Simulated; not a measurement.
The parent structure is Ba in the bcc (W type) structure (space group Im-3m, No. 229; a = 5.024 Å; relaxed with 0.1 eV smearing). Axes: x, y, z lie along the cube axes.

All numbers come from PBE, scalar-relativistic without spin-orbit coupling.

Base values:

The shortest interatomic distance comes out as 4.351 Å.

Perturbation: compressive biaxial strain of 4.84 % in the plane normal to [111], as in epitaxy on a mismatched substrate; the out-of-plane cell vector and the atoms relax.

**Question.** What happens to the ratio −ε⊥/ε∥, shortest interatomic distance and in-plane stress?

**Answer.** The ratio −ε⊥/ε∥ is 0.27; the shortest interatomic distance decreases by 0.180 Å (4.351 Å → 4.171 Å); the mean in-plane stress (compression positive) comes out as +1.3 GPa.

No phonon test of stability was made.
